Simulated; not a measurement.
# (Ga,In)P alloys, zinc blende start, 64-atom cells

Cells and atoms relaxed. Order is of the mixed sites (0 random, negative unlike neighbours favoured); cells of high symmetry are ordered arrangements. Sheared cells and those that changed their type are left out. Enthalpies are against end members in the zinc blende type.

Level of theory: PBE (plane waves to 420 eV, PAW). No spin–orbit coupling; PBE gaps are too small against experiment.

```json
[
 {"site fractions": "(1) Ga 0.125, In 0.875", "space group": "P1", "order in the first shell": "0.00", "volume (Å³/atom)": "25.69", "mixing enthalpy (meV a site of the first mixed sublattice)": "16", "PBE gap (eV)": "0.52"},
 {"site fractions": "(2) Ga 0.250, In 0.750", "space group": "P1", "order in the first shell": "-0.06", "volume (Å³/atom)": "?", "mixing enthalpy (meV a site of the first mixed sublattice)": "28", "PBE gap (eV)": "0.60"},
 {"site fractions": "(3) Ga 0.500, In 0.500", "space group": "P1", "order in the first shell": "0.00", "volume (Å³/atom)": "23.55", "mixing enthalpy (meV a site of the first mixed sublattice)": "45", "PBE gap (eV)": "0.77"},
 {"site fractions": "(4) Ga 0.500, In 0.500", "space group": "P1", "order in the first shell": "+0.21", "volume (Å³/atom)": "23.57", "mixing enthalpy (meV a site of the first mixed sublattice)": "52", "PBE gap (eV)": "0.77"},
 {"site fractions": "(5) Ga 0.500, In 0.500", "space group": "P1", "order in the first shell": "-0.21", "volume (Å³/atom)": "23.53", "mixing enthalpy (meV a site of the first mixed sublattice)": "37", "PBE gap (eV)": "0.83"},
 {"site fractions": "(6) Ga 0.500, In 0.500", "space group": "P1", "order in the first shell": "-0.02", "volume (Å³/atom)": "23.56", "mixing enthalpy (meV a site of the first mixed sublattice)": "47", "PBE gap (eV)": "0.78"},
 {"site fractions": "(7) Ga 0.750, In 0.250", "space group": "P1", "order in the first shell": "0.00", "volume (Å³/atom)": "22.18", "mixing enthalpy (meV a site of the first mixed sublattice)": "35", "PBE gap (eV)": "1.07"},
 {"site fractions": "(8) Ga 0.875, In 0.125", "space group": "P1", "order in the first shell": "0.00", "volume (Å³/atom)": "21.51", "mixing enthalpy (meV a site of the first mixed sublattice)": "20", "PBE gap (eV)": "1.32"}
]
```

Problem. What belongs in the gaps?

Solution. 
- (2) Ga 0.250, In 0.750, volume (Å³/atom): 24.96
